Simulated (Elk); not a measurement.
Short convergence ladders for In (I4/mmm, 1 atom in the cell)

```yaml
crystal:
  lattice:
    - [-1.62987, 1.62987, 2.48243]
    - [1.62987, -1.62987, 2.48243]
    - [1.62987, 1.62987, -2.48243]
  atoms:
    - { symbol: In, position: [0.00000, 0.00000, 0.00000] }
```

Base method: PBE, all-electron FP-LAPW, Elk's shipped species files, APW+lo basis with extra local orbitals (Elk).

Base settings: xctype = 20; rgkmax = 7.5; stype = 3; swidth = 0.00367493 Ha; ngridk = 5 5 5; gmaxvr = 16 1/bohr; nxlo = 2; lorbcnd = true; lmaxi = 3.

**The setting gmaxvr**

The mesh stays at the base's, so the ladder's end is converged at best in this setting alone.

Only quantities that move along the ladder and can be compared are tabulated.

```csv
gmaxvr,free energy less the last step's (meV/atom)
8 1/bohr,-1.67
10 1/bohr,-1.22
12 1/bohr,-1.00
14 1/bohr,-0.82
16 1/bohr,-0.66
20 1/bohr,-0.28
24 1/bohr,0.00
```

Coarsest gmaxvr that holds the free energy within 0.5 meV/atom: not settled: the last two steps still differ by 0.28 meV/atom, over half the tolerance, so the ladder does not show it.

**The setting lmaxo**

The mesh stays at the base's, so the ladder's end is converged at best in this setting alone.

Only quantities that move along the ladder and can be compared are tabulated.

| lmaxo | free energy less the last step's (meV/atom) |
|---|---|
| 3 | 1.81 |
| 4 | -0.48 |
| 5 | -0.18 |
| 7 | -0.06 |
| 8 | 0.00 |

Coarsest lmaxo that holds the free energy within 1 meV/atom of the last step, with all finer ones: 4; the step before is off by 1.8 meV/atom.

On the base run: the starting cell has typed, rounded lattice constants, without a prior relaxation at this level. Its lattice was rescaled by up to half a per cent. Values depend on the basis (sphere radii, cutoffs, local orbitals), which need not be converged. Without a gap this mesh is coarse (it stands for a supercell whose shortest vector is 16 Å).
